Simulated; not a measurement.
A stack in vacuum: Hf-slab (1×1) on WSe2 (1×1), started at parallel, shifted by (2/3,1/3) (WSe2 trigonal-prismatic (1H); facing atoms over hollows or bridges; layers strained to one cell); the local minimum reached from a spacing of 2.9 Å, and another start can end elsewhere.

Values marked by level come from PBE+D3(BJ) (plane waves to 420 eV, PAW); PBE (plane waves to 420 eV, PAW); r2SCAN (plane waves to 500 eV, PAW). Geometries and values that name no level are of the first. Spin–orbit coupling is left out; with elements this heavy it can move edges by tenths of an eV. Its k-point mesh 15×15×1, Fermi–Dirac width 0.05 eV. A dipole correction is on.

Predict its spacing, binding and band alignment.

The gap between facing atomic planes comes out as 2.26 Å, the step of the vacuum level across the stack (top less bottom) is +0.10 eV and the in-plane strain of Hf-slab against the same thin slab relaxed alone is +4.3 %. The interaction energy of the frozen layers comes out as -99.0 meV/Å² and the interaction energy without the D3 term at this geometry comes out as -39.9 meV/Å². The interaction energy at r2SCAN, without a dispersion term, at this geometry is -58.5 meV/Å² and the spacing and interaction energy when relaxed at plain PBE (a flat surface, so the spacing is loose) is 2.4 Å and -40.5 meV/Å². The work functions of the lower and upper faces is 4.14 and 4.24 eV and the estimate of the barrier from a rigid shift of the sheet's edges comes out as withheld, since binding this strong or this close can mix the sheet's bands with the metal's. The work function of the free Hf-slab face is 4.28 eV. The electron barrier by the Schottky–Mott rule, from the layers frozen as in the stack is 0.71 eV.
